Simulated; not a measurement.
## Response to strain in LiF

The reference is LiF in the rock salt structure (space group Fm-3m, No. 225; a = 4.068 Å). Axes: x, y, z lie along the cube axes.

Strains are applied to the cell and any free atomic positions relax; under biaxial strain the out-of-plane vector relaxes too; under stress the whole cell relaxes.

Levels (PAW): PBE (420 eV, no spin-orbit coupling); r2SCAN (500 eV, no spin-orbit coupling).

The base cell above is that of PBE; each level relaxes its own structures.

Notes on the quantities. energy relative to the base: free energy F.

| case | energy relative to the base, PBE | energy relative to the base, r2SCAN |
|---|---|---|
| biaxial strain +0.40 %, plane normal [001], relaxed out of plane | +0.1 meV/atom | +0.1 meV/atom |
| biaxial strain +1.23 %, plane normal [001], relaxed out of plane | +0.9 meV/atom | +1.1 meV/atom |
| biaxial strain +2.21 %, plane normal [001], relaxed out of plane | +2.7 meV/atom | +3.4 meV/atom |
| biaxial strain −2.81 %, plane normal [110], relaxed out of plane | +6.8 meV/atom | +7.4 meV/atom |
| biaxial strain +0.58 %, plane normal [110], relaxed out of plane | +0.3 meV/atom | +0.3 meV/atom |
| isotropic strain +1.34 % | +2.7 meV/atom | +3.0 meV/atom |
| uniaxial strain ε_xx = +2.14 % | +1.2 meV/atom | +1.4 meV/atom |
| uniaxial stress, 2 GPa compression along x | +1.1 meV/atom | +0.8 meV/atom |
| uniaxial stress, 0.5 GPa compression along x | +0.1 meV/atom | +0.1 meV/atom |
| uniaxial stress, 3 GPa tension along x | +4.3 meV/atom | +2.4 meV/atom |
| tensor shear ε_yz = −0.95 % | +0.6 meV/atom | +0.6 meV/atom |

The two levels differ by at most about 1.9 meV/atom. They disagree on the order of uniaxial stress, 3 GPa tension along x and biaxial strain +2.21 %, plane normal [001], relaxed out of plane and of 2 more pairs that the table resolves.

A biaxial case was relaxed in a doubled cell and then solved in the primitive one. Stability under load was not tested beyond the relaxation.
